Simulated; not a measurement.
## Response to strain in HfC

Take HfC in the rock salt structure (space group Fm-3m, No. 225; a = 4.607 Å; relaxed with 0.1 eV smearing) as the base. Axes: x, y, z lie along the cube axes.

Strains are applied to the cell and any free atomic positions relax; under biaxial strain the out-of-plane vector relaxes too.

The values are results of PBEsol, PAW, 420 eV (spin-orbit coupling left out), not measurements.

Candidates:
(a) biaxial strain +2.50 %, plane normal [001], relaxed out of plane
(b) biaxial strain −0.50 %, plane normal [001], relaxed out of plane
(c) biaxial strain −2.00 %, plane normal [001], relaxed out of plane
(d) biaxial strain −1.00 %, plane normal [001], relaxed out of plane

Notes on the quantities. in-plane stress: mean in-plane stress (compression positive).

Order them by in-plane stress, highest first.

(c) biaxial strain −2.00 %, plane normal [001], relaxed out of plane (+13.5 GPa), (d) biaxial strain −1.00 %, plane normal [001], relaxed out of plane (+6.4 GPa), (b) biaxial strain −0.50 %, plane normal [001], relaxed out of plane (+3.1 GPa), (a) biaxial strain +2.50 %, plane normal [001], relaxed out of plane (-13.1 GPa)

No phonon test of stability was made. All final runs are without spin polarisation.
